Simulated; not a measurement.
Terminations of the (111) surface of germanium (Ge plane on top), measured from the surface 'H on every top atom'. Atoms come from or go to: Al: fcc Al, Au: fcc Au, Bi: rhombohedral Bi, C: graphite, Ge: germanium, H: ½ H2(g), In: tetragonal indium, Sb: rhombohedral Sb, Si: silicon, Sn: beta tin. ΔE is the energy of forming the row's surface from that one (negative: more stable at these reservoirs); the vacuum level's shift is aligned on the shared bottom. No zero-point or thermal terms. These are constructed structures in small cells; real faces may alloy, dewet or reconstruct in larger ones, and not all known structures of the face are among them. Slabs of about 13 Å, Fermi-Dirac smearing of 0.025 eV. Bottom of the slabs: H caps. Relaxed from the named starts with such symmetry as they have, on meshes of like density; energies extrapolated to zero smearing; spin only where a row says so; no spin-orbit coupling, no U. Brackets mark spin-polarised runs, whose order is one that fits the cell. Where a second, spin-polarised start was run, the lower counts. A dash marks a value that is undefined for that row (no clear gap, or no work function of a gapped slab) or was not read reliably on its mesh.

All values below come from PBE (plane waves to 420 eV, PAW).

```tsv
surface	atoms added per 1x1	ΔE per 1x1 (eV)	shift of the vacuum level (eV)	work function (eV)
(√3x√3)R30° Al adatom at T4	+0.333 Al, -1 H	…	-0.25	4.11
CH3 on every top atom	+1 C, +2 H	-0.76	-0.74	–
H on every top atom	none	0.00	0.00	–
(√3x√3)R30° In adatom at T4	-1 H, +0.333 In	…	-0.35	3.97
(√3x√3)R30° Au adatom at H3	+0.333 Au, -1 H	0.80	0.48	4.92
full Ge adlayer on top sites [spin start, no net moment]	+1 Ge, -1 H	1.39	0.44	–
(√3x√3)R30° Bi adatom at H3	+0.333 Bi, -1 H	…	-0.42	–
(√3x√3)R30° Sb adatom at H3	-1 H, +0.333 Sb	0.52	-0.02	4.33
2x1 π-bonded chains, buckling started the other way	-1 H	0.58	0.06	–
relaxed from the ideal Ge-terminated 1x1 [spin, 0.7 μB a cell]	-1 H	0.71	0.08	4.41
(√3x√3)R30° Si adatom at T4 [spin start, no net moment]	-1 H, +0.333 Si	0.71	0.06	4.24
(√3x√3)R30° Sn adatom at T4 [spin start, no net moment]	-1 H, +0.333 Sn	…	-0.26	4.07
```

### Question
What belongs in the gaps?

### Answer

- (√3x√3)R30° Al adatom at T4, ΔE per 1x1 (eV): 0.50
- (√3x√3)R30° In adatom at T4, ΔE per 1x1 (eV): 0.39
- (√3x√3)R30° Bi adatom at H3, ΔE per 1x1 (eV): 0.49
- (√3x√3)R30° Sn adatom at T4 [spin start, no net moment], ΔE per 1x1 (eV): 0.38
